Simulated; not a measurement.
Base system: Au in the fcc (Cu type) structure (space group Fm-3m, No. 225).

```
Au
1.0
    0.00000     2.06204     2.06204
    2.06204     0.00000     2.06204
    2.06204     2.06204     0.00000
Au
1
Direct
  0.00000   0.00000   0.00000
```

Cartesian axes are those of the cell as printed.

All numbers come from r2SCAN/PAW, spin-orbit coupling left out.

Base values:

- Pressure = 0.0 GPa
- Shortest interatomic distance = 2.916 Å

Modification: the cell is stretched by 1.12 % along x with no lateral relaxation, atoms relaxed at fixed cell.

Task: Predict the new pressure.

Result: The pressure (mean of the normal stresses, compression positive) goes from zero to -1.6 GPa.

Task: What happens to the energy relative to the base?

Result: The energy rises by 1.0 meV/atom.

Task: Estimate the effect on the shortest interatomic distance.

Result: The shortest interatomic distance stays 2.916 Å.

Without a gap, meshes like the base's 19×19×19 leave anisotropic stresses uncertain by several tenths of a GPa, and small strain energies with them. The cells carry an imposed strain or load. No phonon test of stability was made.
